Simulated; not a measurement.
Short convergence ladders for a (001) slab of P (cut from a parent of space group no. 166; 6 atoms in the cell)

```yaml
crystal:
  lattice:
    - [3.46180, 0.00000, 0.00000]
    - [-1.73090, 2.99801, 0.00000]
    - [0.00000, 0.00000, 21.41602]
  atoms:
    - { symbol: P, position: [0.33333, 0.66667, 0.67314] }
    - { symbol: P, position: [0.00000, 0.00000, 0.62001] }
    - { symbol: P, position: [0.00000, 0.00000, 0.37999] }
    - { symbol: P, position: [0.66667, 0.33333, 0.32686] }
    - { symbol: P, position: [0.66667, 0.33333, 0.52656] }
    - { symbol: P, position: [0.33333, 0.66667, 0.47344] }
```

Base method: PBEsol, default PAW files made with PBE (plane waves).

Base settings: basis.ecutwfc = 420 eV; kpoints.mp_grid.grid = 10 10 1; hamiltonian.xc = pbesol; hamiltonian.pseudopotentials = {kind: paw} (the program's default PAW files); scf.occupations.method = gaussian; scf.occupations.width = 0.1 eV.

The count of work is k-points × plane waves × bands × iterations; it is no time. 

**The vacuum**

The mesh stays at the base's, so the ladder's end is converged at best in this setting alone.

Only quantities that move along the ladder and can be compared are tabulated.

```csv
vacuum between outermost atoms (Å),free energy less the last step's (meV/atom),largest difference of a force vector from the last step's (eV/Å),count of work / last
3.0,-30.09,0.160,0.28
4.0,-11.70,0.047,0.35
5.0,-3.56,0.013,0.33
6.0,-1.09,0.004,0.36
7.0,-0.32,0.002,0.38
8.0,-0.09,0.001,0.41
10.0,0.00,0.000,0.47
12.0,0.00,0.000,0.52
14.0,0.00,0.000,0.57
17.0,0.00,0.000,0.65
20.0,0.00,0.001,0.73
25.0,0.00,0.000,0.86
30.0,0.00,0.000,1.0
```

Smallest vacuum between outermost atoms (Å) that holds the free energy within 5 meV/atom of the last step, with all finer ones: 5.0, at 0.33 of the last step's count of work; the step before is off by 12 meV/atom.

Smallest vacuum between outermost atoms (Å) that holds the forces within 0.01 eV/Å of the last step, with all finer ones: 6.0, at 0.36 of the last step's count of work; the step before is off by 0.013 eV/Å.

**The plane-wave cutoff**

The mesh stays at the base's, so the ladder's end is converged at best in this setting alone.

Only quantities that move along the ladder and can be compared are tabulated.

| basis.ecutwfc | free energy less the last step's (meV/atom) | largest difference of a force vector from the last step's (eV/Å) | count of work / last |
|---|---|---|---|
| 210 eV | 495.43 | 0.171 | 0.14 |
| 250 eV | 191.41 | 0.056 | 0.17 |
| 295 eV | 54.84 | 0.010 | 0.21 |
| 355 eV | 6.49 | 0.004 | 0.28 |
| 420 eV | 0.63 | 0.001 | 0.35 |
| 505 eV | 0.26 | 0.000 | 0.47 |
| 630 eV | 0.03 | 0.000 | 0.65 |
| 840 eV | 0.00 | 0.000 | 1.0 |

Coarsest basis.ecutwfc that holds the free energy within 0.5 meV/atom of the last step, with all finer ones: 505 eV; the step before is off by 0.63 meV/atom.

Coarsest basis.ecutwfc that holds the forces within 0.005 eV/Å of the last step, with all finer ones: 355 eV, at 0.28 of the last step's count of work; the step before is off by 0.010 eV/Å.

**The depth of the slab**

Surface energy = (E_slab − N e_bulk)/2A, with e_bulk from the bulk crystal on its finest mesh (1024 k-points); errors per atom of slab and bulk, whose meshes differ, grow with N.

The mesh stays at the base's, so the ladder's end is converged at best in this setting alone.

Only quantities that move along the ladder and can be compared are tabulated.

```csv
atoms,unrelaxed surface energy (J/m²),count of work / last
6,0.210,0.15
12,0.187,0.51
18,0.177,1.0
```

Smallest size that holds the unrelaxed surface energy within 0.02 J/m² of the last step, with all finer ones: 12; the step before is off by 0.033 J/m².

On the base run: the starting cell comes from a database of computed structures (which also holds hypothetical and non-ambient phases and stackings), without a prior relaxation at this level. The slab is cut from that crystal, and its faces are unrelaxed. Its lattice was rescaled by up to half a per cent. Spin polarisation is off, though cut faces can carry moments; the slab shows no gap.

Keys are those of the program.
